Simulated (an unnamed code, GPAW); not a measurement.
An unnamed-code input for a self-consistent single point of YZn (Fm-3m, 2 atoms in the cell) (DFT, PBEsol, plane waves, PAW files made with PBE):

Unnamed-code input:
```yaml
crystal:
  lattice:
    - [0.00000000, 2.96298500, 2.96298500]
    - [2.96298500, 0.00000000, 2.96298500]
    - [2.96298500, 2.96298500, 0.00000000]
  atoms:
    - { symbol: Y, position_ang: [0.00000000, 0.00000000, 0.00000000] }
    - { symbol: Zn, position_ang: [2.96298500, 2.96298500, 2.96298500] }
kpoints:
  mp_grid: { grid: [13, 13, 13] }
hamiltonian:
  xc: pbesol
  pseudopotentials: { paw: { folder: ./paw }, kind: paw }
scf:
  occupations: { method: fermi_dirac, width: 0.1 eV }
output:
  forces: true
  eigenvalues: true
  stress: true
```

Question: Translate this input to GPAW.

Answer: This is the input that was run; spellings and numerical settings could be chosen otherwise.

```python
from ase import Atoms
from ase.units import GPa
from gpaw import GPAW, PW, FermiDirac

atoms = Atoms(['Y', 'Zn'],
              cell=[[0.000000, 2.962985, 2.962985],
                    [2.962985, 0.000000, 2.962985],
                    [2.962985, 2.962985, 0.000000]],
              scaled_positions=[[0.000000, 0.000000, 0.000000],
                                [0.500000, 0.500000, 0.500000]],
              pbc=True)

calc = GPAW(mode=PW(850),
            xc='PBEsol',
            kpts=(13, 13, 13),
            occupations=FermiDirac(0.1),
            nbands=-6,
            convergence={'density': 1e-05},
            symmetry={'symmorphic': False, 'tolerance': 0.0005},
            maxiter=100,
            txt='-')

atoms.calc = calc

energy = atoms.get_potential_energy()
print('Energy (eV):', round(energy, 6))
forces = atoms.get_forces()
print('Forces (eV/Ang):')
print(forces.round(5))
stress = atoms.get_stress()
print('Stress (GPa, Voigt):', (stress / GPa).round(4))
```

Basis, cutoffs, solver keys and any potentials are the target program's own. This input uses DFT PBEsol, plane waves, GPAW PAW datasets PBEsol (made by gpaw-setup). Both were run: pressure -2.55 GPa in the unnamed code and -2.61 in GPAW. The unnamed code's pressure is the one without its finite-basis correction.

On GPAW: the starting cell comes from a database of computed structures (which also holds hypothetical and non-ambient phases and stackings), without a prior relaxation at this level.

On the unnamed code: the starting cell comes from a database of computed structures (which also holds hypothetical and non-ambient phases and stackings), without a prior relaxation at this level.
